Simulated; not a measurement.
For SnSe (model structure, started from the GeS type, Pnma, No. 62, 8 atoms in the cell), PBEsol (PAW) gives:

* **cohesive energy**: 3.73 eV/atom
* **band gap**: 0.46 eV

Question: What does r²SCAN+rVV10 (PAW) give for the same quantities?

Answer: 
- cohesive energy: 3.56 eV/atom (decreases by 0.17 eV/atom)
- band gap: 0.91 eV (rises by 0.45 eV)

Changes are worked out from the printed values.

Unless a cell is named, each level is at its own relaxed cell (PBEsol 25.88, r²SCAN+rVV10 27.18 Å³/atom).

Levels without +SOC leave out spin–orbit coupling, which shifts energies and cells of such heavy elements.

Levels without +SOC have no spin–orbit coupling; where heavier elements are present it shifts gaps, mostly down, and can invert bands. Density-functional gaps are differences of (generalised) Kohn–Sham levels.

The program's density-functional and Hartree–Fock values are scalar-relativistic unless marked +SOC, with PAW data made under PBE.

A model structure was made by putting elements into a prototype or built by hand; here it ended with the formula and space group of a phase in our tables.
